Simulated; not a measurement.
Starting structure for H2O on the 1x1 (111) surface of fcc Ag, one in a 2x2 cell, started at the site 'bridge Ag-Ag (span 2.9 Å)'.

```xyz
19
Lattice="5.8668 0.0000 0.0000 -2.9334 5.0808 0.0000 0.0000 0.0000 26.5000" Properties=species:S:1:pos:R:3 pbc="T T T"
Ag     0.0000     1.6936     9.6916
Ag    -1.4667     4.2340     9.6916
Ag     2.9334     1.6936     9.6916
Ag     1.4667     4.2340     9.6916
Ag     1.4667     0.8468    12.0709
Ag     0.0000     3.3872    12.0709
Ag     4.4001     0.8468    12.0709
Ag     2.9334     3.3872    12.0709
Ag     0.0000     0.0000    14.4291
Ag    -1.4667     2.5404    14.4291
Ag     2.9334     0.0000    14.4291
Ag     1.4667     2.5404    14.4291
Ag     0.0000     1.6936    16.8084
Ag    -1.4667     4.2340    16.8084
Ag     2.9334     1.6936    16.8084
Ag     1.4667     4.2340    16.8084
O      0.7333     0.4234    18.9884
H      1.3333     1.1934    19.1384
H      1.3333    -0.3466    19.1384
```

Method: PBE (plane waves to 420 eV, PAW).

Model: 19-atom slab, 7.1 Å thick at the start under the adsorbate (thin: gaps and levels are the slab's own), 6x6x1 mesh, Fermi-Dirac 0.1 eV, dipole correction, 8 atoms held, the rest relaxed; no symmetry held; no spin, no spin-orbit, no U, no dispersion correction. Held atoms (counted from 1): 1, 2, 3, 4, 5, 6, 7, 8.

Q: Which atoms move most when this structure relaxes, how far, and what energy is gained?

A: the energy falls by 0.32 eV. At the end no host atom lies within bonding distance. In PBE it is, or lies within 0.03 eV of, the lowest of the starts that converged. Moves over a fifth of the largest (Å, atoms counted from 1):

| atom | Δx | Δy | Δz |
|---|---|---|---|
| H19 | -0.98 | 0.85 | 0.43 |
| O17 | -0.43 | 1.06 | 0.61 |
| H18 | -0.09 | 0.56 | 0.43 |

Path of the relaxation:

| step | E − E_final (eV) | largest force component (eV/Å) |
|---|---|---|
| 1 | 0.319 | 0.939 |
| 3 | 0.124 | 1.162 |
| 5 | 0.048 | 0.438 |
| 7 | 0.028 | 0.763 |
| 8 | 0.015 | 0.231 |
| 10 | 0.004 | 0.091 |
| 12 | 0.001 | 0.150 |
| 14 | 0.000 | 0.002 |
